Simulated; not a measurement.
By PBEsol, the system below comes out a metal.

Data:

```yaml
crystal:
  lattice:
    - [2.86642, 0.00000, 0.00000]
    - [-0.95547, 2.70249, 0.00000]
    - [0.95547, 1.35124, 2.34042]
  atoms:
    - { symbol: Ta, position: [0.00000, 0.00000, 0.00000] }
```

Space group of this cell: Im-3m, bcc (W type). The cell is taken as given; by PBEsol its mean pressure is -5.2 GPa.

All values below come from PBEsol (plane waves, PAW).

The current runs along the normal of the first two printed vectors; no spin-orbit coupling. Scaled by the factor s: all lengths (ions clamped). Meshes 24×24×24 and 34×34 across the current in all rows.

```csv
s,mean pressure (GPa),ballistic conductance per area (both spins) (× 10¹⁵ S/m²)
0.98,7.6,?
1.00,-5.2,1.75
1.02,-15.1,1.65
```

Q: Take the slope of the ballistic conductance per area (both spins) against ln s from the two given rows, extrapolate to s = 0.98, and say what the run there gives.

A: Slope = (1.65 − 1.75) / ln 1.02 = -5.05 × 10¹⁵ S/m². The line gives 1.75 + (-5.05) × ln 0.98 = 1.85 × 10¹⁵ S/m². The run gives 1.88 × 10¹⁵ S/m², slightly over the line, by an amount comparable to the rounding error of the extrapolation. The conductance is thus close to linear in ln s here.
